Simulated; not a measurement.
Start of a relaxation of (CdTe)11/(HgSe)5 zinc blende (110) superlattice on HgSe:

```
CELL_PARAMETERS angstrom
      4.42790     0.00000     0.00000
      0.00000     6.25722     0.00000
      0.00000     0.00000    37.66464
ATOMIC_POSITIONS crystal
  Cd 0.00000 0.00000 0.00000
  Te 0.50000 0.25000 0.00000
  Cd 0.50000 0.50000 0.06419
  Te 0.00000 0.75000 0.06419
  Cd 0.00000 0.00000 0.12838
  Te 0.50000 0.25000 0.12838
  Cd 0.50000 0.50000 0.19257
  Te 0.00000 0.75000 0.19257
  Cd 0.00000 0.00000 0.25676
  Te 0.50000 0.25000 0.25676
  Cd 0.50000 0.50000 0.32095
  Te 0.00000 0.75000 0.32095
  Cd 0.00000 0.00000 0.38514
  Te 0.50000 0.25000 0.38514
  Cd 0.50000 0.50000 0.44933
  Te 0.00000 0.75000 0.44933
  Cd 0.00000 0.00000 0.51353
  Te 0.50000 0.25000 0.51353
  Cd 0.50000 0.50000 0.57772
  Te 0.00000 0.75000 0.57772
  Cd 0.00000 0.00000 0.64191
  Te 0.50000 0.25000 0.64191
  Hg 0.50000 0.50000 0.70339
  Se 0.00000 0.75000 0.70339
  Hg 0.00000 0.00000 0.76217
  Se 0.50000 0.25000 0.76217
  Hg 0.50000 0.50000 0.82095
  Se 0.00000 0.75000 0.82095
  Hg 0.00000 0.00000 0.87973
  Se 0.50000 0.25000 0.87973
  Hg 0.50000 0.50000 0.93851
  Se 0.00000 0.75000 0.93851
```

Level of theory: PBE (plane waves to 420 eV, PAW). No spin–orbit coupling. Its k-point mesh 7×5×1, Fermi–Dirac width 0.01 eV.

Held fixed: cell quantities a, b, angles; free forces relaxed under 0.02 eV/Å.

Task: What does it relax into, and how much energy is released?

Result: The energy falls by 0.599 eV, and the end has space group Pmm2, which the start had and the run cannot lower.

```
CELL_PARAMETERS angstrom
      4.42790     0.00000     0.00000
      0.00000     6.25722     0.00000
      0.00000     0.00000    38.19158
ATOMIC_POSITIONS crystal
  Cd 0.00000 0.97836 0.99623
  Te 0.50000 0.25489 0.99858
  Cd 0.50000 0.48154 0.06301
  Te 0.00000 0.75735 0.06202
  Cd 0.00000 0.98176 0.12663
  Te 0.50000 0.25667 0.12754
  Cd 0.50000 0.48321 0.19194
  Te 0.00000 0.75790 0.19160
  Cd 0.00000 0.98258 0.25624
  Te 0.50000 0.25732 0.25645
  Cd 0.50000 0.48318 0.32095
  Te 0.00000 0.75781 0.32095
  Cd 0.00000 0.98258 0.38567
  Te 0.50000 0.25732 0.38546
  Cd 0.50000 0.48321 0.44997
  Te 0.00000 0.75790 0.45030
  Cd 0.00000 0.98176 0.51527
  Te 0.50000 0.25667 0.51436
  Cd 0.50000 0.48154 0.57889
  Te 0.00000 0.75735 0.57988
  Cd 0.00000 0.97836 0.64568
  Te 0.50000 0.25489 0.64332
  Hg 0.50000 0.50920 0.70516
  Se 0.00000 0.75860 0.70537
  Hg 0.00000 0.01540 0.76284
  Se 0.50000 0.26352 0.76327
  Hg 0.50000 0.51691 0.82095
  Se 0.00000 0.76548 0.82095
  Hg 0.00000 0.01540 0.87907
  Se 0.50000 0.26352 0.87863
  Hg 0.50000 0.50920 0.93675
  Se 0.00000 0.75860 0.93654
```
